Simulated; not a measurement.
Levels about the gap of amorphous Hf27O54 (81 atoms in a cell of 1136 Å³, 8.31 g/cm³; zone centre alone, so wide bands show as single levels with stretches between that a denser mesh fills), at the geometry that PBE relaxed, where it gives 0.0 GPa on a denser mesh. The participation number counts the atoms over which a state spreads; weights are charges in smoothed Voronoi cells. The levels come from a single point, so bond lengths are those of that geometry. Method of the levels: PBE, scalar-relativistic without spin-orbit coupling. Sampling: the zone centre alone; Fermi-Dirac width 0.02 eV; no spin polarisation. At PBE the levels at both edges of the gap are localised (band-tail or defect states), and the nearest spread-out levels lie 4.3 eV apart at the zone centre.

The cell was made by melting and quenching with the CHGNet potential and then relaxed with DFT. O atoms were pushed apart under 1.9 Å during the dynamics, to hinder bonds among them. The hot cell started wider than the set density and was brought back towards it in steps. It is the lowest in DFT energy of 4 quenches. It is a model cell: composition and starting density were chosen by hand, and all elements were melted together. No dispersion term was used. Its density started from a set value of 8.29 and ended at 8.31 g/cm³. The quench (nominally 240 K/ps over its main leg) was far faster than any real one, so the model tends to hold more defects than a real film. A cell of this size samples the disorder only roughly. The volume was free in the relaxation, at fixed shape. Stress components on the final sampling reach 2.1 GPa.

```json
[
 {"E - E(highest filled), eV": "-0.37", "filling": "filled", "participation number": "19.3", "largest on": "O, 2 neighbours", "weight O": "0.94", "weight Hf": "0.06"},
 {"E - E(highest filled), eV": "-0.34", "filling": "filled", "participation number": "17.9", "largest on": "O, 3 neighbours", "weight O": "0.94", "weight Hf": "0.06"},
 {"E - E(highest filled), eV": "-0.31", "filling": "filled", "participation number": "15.8", "largest on": "O, 2 neighbours", "weight O": "0.95", "weight Hf": "0.05"},
 {"E - E(highest filled), eV": "-0.24", "filling": "filled", "participation number": "12.4", "largest on": "O, 2 neighbours", "weight O": "0.94", "weight Hf": "0.06"},
 {"E - E(highest filled), eV": "-0.13", "filling": "filled", "participation number": "15.6", "largest on": "O, 2 neighbours", "weight O": "0.94", "weight Hf": "0.06"},
 {"E - E(highest filled), eV": "-0.02", "filling": "filled", "participation number": "12.5", "largest on": "O, 2 neighbours", "weight O": "0.93", "weight Hf": "0.07"},
 {"E - E(highest filled), eV": "0.00", "filling": "filled", "participation number": "10.7", "largest on": "O, 3 neighbours", "weight O": "0.95", "weight Hf": "0.05"},
 {"E - E(highest filled), eV": "3.66", "filling": "empty", "participation number": "8.2", "largest on": "Hf, 5 neighbours", "weight O": "0.46", "weight Hf": "0.54"},
 {"E - E(highest filled), eV": "3.93", "filling": "empty", "participation number": "31.8", "largest on": "Hf, 6 neighbours", "weight O": "0.41", "weight Hf": "0.59"},
 {"E - E(highest filled), eV": "4.00", "filling": "empty", "participation number": "18.4", "largest on": "Hf, 5 neighbours", "weight O": "0.38", "weight Hf": "0.62"},
 {"E - E(highest filled), eV": "4.11", "filling": "empty", "participation number": "29.8", "largest on": "Hf, 7 neighbours", "weight O": "0.38", "weight Hf": "0.62"},
 {"E - E(highest filled), eV": "4.17", "filling": "empty", "participation number": "27.8", "largest on": "Hf, 5 neighbours", "weight O": "0.41", "weight Hf": "0.59"},
 {"E - E(highest filled), eV": "4.25", "filling": "empty", "participation number": "30.9", "largest on": "Hf, 6 neighbours", "weight O": "0.38", "weight Hf": "0.62"},
 {"E - E(highest filled), eV": "4.29", "filling": "empty", "participation number": "28.9", "largest on": "Hf, 6 neighbours", "weight O": "0.39", "weight Hf": "0.61"}
]
```

Most localised among these is the empty level at +3.66 eV, on a Hf atom, which has 5 neighbours (O 1.95 Å, O 2.02 Å, O 2.06 Å, O 2.12 Å, O 2.18 Å).
